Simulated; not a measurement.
Cell and atoms of amorphous Hf$_{18}$O$_{39}$Gd$_{2}$: The frame is taken from the quench, at a set temperature of 300 K (mean kinetic temperature of the stretch 340 K), run with the CHGNet potential and a short-range wall. O atoms were pushed apart under 1.9 Å during the dynamics, to hinder bonds among them. The volume is set by the preparation, not predicted. It is a model cell: composition and starting density were chosen by hand, and all elements were melted together. The stretch lasted under a few ps.

```
Gd2Hf18O39
1.0
    9.18018     0.00000     0.00000
    0.00000     9.18018     0.00000
    0.00000     0.00000     9.18018
Hf O Gd
18 39 2
Direct
  0.64841   0.25624   0.96477
  0.68459   0.79132   0.41635
  0.03547   0.04541   0.44836
  0.45065   0.58768   0.30392
  0.16619   0.40515   0.48383
  0.47924   0.86276   0.84070
  0.93734   0.45816   0.85230
  0.73860   0.14635   0.28992
  0.85836   0.51881   0.19816
  0.52168   0.51706   0.71863
  0.15165   0.74042   0.01999
  0.81702   0.87448   0.04079
  0.89113   0.75435   0.67006
  0.02693   0.14738   0.02582
  0.28235   0.38619   0.08174
  0.79313   0.43095   0.54339
  0.33682   0.18587   0.72900
  0.29079   0.80315   0.53763
  0.78945   0.09860   0.04835
  0.75198   0.37698   0.33324
  0.20375   0.20841   0.88617
  0.85124   0.92517   0.49830
  0.27853   0.60041   0.45637
  0.18363   0.19041   0.53660
  0.01433   0.44805   0.63804
  0.56662   0.20218   0.16534
  0.37920   0.69057   0.73654
  0.63011   0.78065   0.96508
  0.65147   0.33339   0.70154
  0.62599   0.82618   0.63127
  0.52759   0.08711   0.86262
  0.03385   0.43431   0.32501
  0.08668   0.84222   0.60529
  0.95884   0.71609   0.15450
  0.06274   0.41348   0.03593
  0.04270   0.66593   0.84042
  0.35209   0.37666   0.29141
  0.70788   0.91251   0.23971
  0.77507   0.57374   0.73923
  0.87589   0.20179   0.51592
  0.96046   0.10198   0.25480
  0.20502   0.93298   0.36694
  0.36975   0.37775   0.63911
  0.45242   0.80927   0.36282
  0.65718   0.62012   0.23010
  0.03473   0.94028   0.00902
  0.30353   0.60668   0.12105
  0.89303   0.24458   0.85440
  0.57863   0.55467   0.51124
  0.45388   0.37172   0.92736
  0.58761   0.09510   0.43835
  0.36970   0.97660   0.65783
  0.76959   0.43445   0.01968
  0.84292   0.63646   0.46707
  0.22174   0.17572   0.14695
  0.32099   0.86442   0.98304
  0.84381   0.90364   0.80992
  0.71382   0.07012   0.65878
  0.39546   0.05985   0.25827
```

Calculation: PBE, scalar-relativistic without spin-orbit coupling (plane waves to 420 eV, PAW). Sampling: the zone centre alone; Fermi-Dirac width 0.01 eV; collinear spin, started from moments on atoms; no Hubbard U, moments started parallel, and no other order was tried (at the end a net moment of 14.0 μB).

Task: What static pressure (without the ions' kinetic part) does the frame have on this sampling and cutoff?

Result: 1.83 GPa

Task: Predict the force on each atom.

Result: 
| atom | Fx | Fy | Fz |
|---|---|---|---|
| Hf1 | -0.31 | -0.36 | -0.65 |
| Hf2 | -1.02 | -0.57 | 0.05 |
| Hf3 | 0.32 | -0.70 | 1.00 |
| Hf4 | -0.42 | -0.70 | 0.39 |
| Hf5 | 1.15 | 0.68 | -0.72 |
| Hf6 | 0.01 | 0.00 | -0.44 |
| Hf7 | 0.59 | -0.74 | -0.10 |
| Hf8 | 0.35 | 0.05 | 1.42 |
| Hf9 | 0.68 | 0.20 | 2.26 |
| Hf10 | -0.95 | -0.05 | -0.37 |
| Hf11 | -0.85 | 0.65 | -0.33 |
| Hf12 | -1.46 | -0.58 | 0.44 |
| Hf13 | 1.52 | 1.03 | -0.33 |
| Hf14 | 0.81 | 1.51 | 0.45 |
| Hf15 | -0.27 | -2.28 | -0.25 |
| Hf16 | 0.57 | -1.58 | -0.97 |
| Hf17 | 0.05 | -0.81 | 0.01 |
| Hf18 | -0.68 | 0.90 | -0.01 |
| O19 | 0.24 | -0.17 | 0.25 |
| O20 | -0.29 | -1.05 | -0.52 |
| O21 | -0.73 | 0.08 | -0.57 |
| O22 | -0.42 | -0.43 | 0.20 |
| O23 | -0.35 | -0.29 | 0.16 |
| O24 | 0.46 | -0.32 | 0.57 |
| O25 | -0.65 | 0.06 | 0.29 |
| O26 | -0.03 | 0.72 | -1.50 |
| O27 | 0.19 | -0.55 | 0.03 |
| O28 | 0.74 | 0.08 | -0.07 |
| O29 | 0.56 | -1.13 | 0.29 |
| O30 | 0.55 | 0.27 | 0.32 |
| O31 | 0.49 | 0.65 | -0.92 |
| O32 | -0.58 | 0.27 | -0.20 |
| O33 | 0.44 | 0.07 | -0.24 |
| O34 | -0.43 | -0.04 | -1.08 |
| O35 | -0.23 | 0.78 | -0.01 |
| O36 | 0.13 | -0.19 | 1.07 |
| O37 | 0.45 | 0.87 | -0.04 |
| O38 | 0.57 | 1.04 | -1.00 |
| O39 | -0.54 | -0.52 | 0.82 |
| O40 | -0.85 | 0.54 | 0.22 |
| O41 | 0.19 | 0.36 | -0.65 |
| O42 | 0.47 | 0.18 | -0.24 |
| O43 | -0.45 | 0.88 | -0.13 |
| O44 | 0.60 | -0.81 | 0.17 |
| O45 | -0.34 | 0.61 | 0.65 |
| O46 | 0.89 | -1.42 | -0.28 |
| O47 | -0.02 | -0.20 | 0.06 |
| O48 | -0.01 | -0.43 | -0.32 |
| O49 | -0.30 | -0.19 | -0.45 |
| O50 | -0.07 | 0.90 | 0.25 |
| O51 | -0.02 | -0.18 | 0.13 |
| O52 | -0.06 | 0.28 | 0.24 |
| O53 | 0.08 | 0.54 | -0.44 |
| O54 | 0.46 | 0.57 | -0.34 |
| O55 | -0.22 | 0.29 | 0.08 |
| O56 | -0.37 | 0.65 | 0.65 |
| O57 | -0.60 | 0.97 | 0.56 |
| Gd58 | 0.49 | 0.50 | -0.79 |
| Gd59 | -0.49 | -0.90 | 0.93 |
(forces in eV/Å)
